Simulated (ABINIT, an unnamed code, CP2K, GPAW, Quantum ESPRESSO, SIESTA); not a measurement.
## Code comparison for PbTe (Fm-3m, 2 atoms in the cell)

Self-consistent single point.

```
CELL_PARAMETERS angstrom
      0.00000     3.23000     3.23000
      3.23000     0.00000     3.23000
      3.23000     3.23000     0.00000
ATOMIC_POSITIONS crystal
  Te 0.50000 0.50000 0.50000
  Pb 0.00000 0.00000 0.00000
```

All programs got the same cell, k-point mesh and kind of occupations (in the unnamed code's words: kpoints.mp_grid.grid = 9 9 9; scf.occupations.method = fermi_dirac; scf.occupations.width = 0.01 eV); potentials, basis and cutoffs are each program's usual ones.

| code | model | pressure (GPa) | k-points | cutoff |
|---|---|---|---|---|
| unnamed code | PBE, default PAW files | 2.15 | 35 | 420 eV |
| SIESTA | GGA PBE, numerical atomic orbitals DZP, PseudoDojo PBE standard norm-conserving potentials (rewritten from UPF to PSML) | 2.67 | 365 | grid 300 Ry |
| Quantum ESPRESSO | PBE, SSSP 1.1.2 efficiency (PBE) pseudopotentials | 2.04 | 35 | 55 Ry |
| CP2K | PBE, GPW, DZVP-MOLOPT-SR-GTH basis, GTH-PBE potentials (GTH_POTENTIALS) | 2.15 | 365 | grid 400 Ry |
| ABINIT | PBE, norm-conserving pseudopotentials (PseudoDojo nc-sr-05 PBE standard) | 2.06 | 35 | 41 Ha |
| GPAW | PBE, GPAW PAW datasets PBE (gpaw-data 1.0.1) | 1.85 | 35 | 600 eV |

The spread over the programs that give each value: pressure within 0.82 GPa.

The starting cell has typed, rounded lattice constants, without a prior relaxation at this level. On the unnamed code's run: Spin-orbit coupling is off. A gap is left out here, as mesh or smearing make it unsure.

**Question.** Why do the programs differ, and what cannot be compared?

**Answer.** Differences of this kind can come from the potentials, where these differ, and from what each basis and cutoff leave unconverged. The valence holds different numbers of electrons (unnamed code 30, SIESTA 30, Quantum ESPRESSO 20, CP2K 10, ABINIT 30, GPAW 20). The zero of total energies and Fermi levels follows the potentials and each program's conventions, so they are not compared here. SIESTA and CP2K use small atom-centred bases, whose incompleteness enters pressures, forces and empty levels differently from a plane-wave cutoff. The unnamed code's pressure is given at a fixed set of plane waves, as the other plane-wave codes print theirs. The programs reduce the same mesh by symmetry to different extents, which changes the work and not the result.

This mesh misses zone-boundary points where a band edge of such crystals can lie, so no gaps are given.

Left out of this page: Elk and FLEUR (not drawn, or without a comparable value).

Keys are those of the unnamed code.
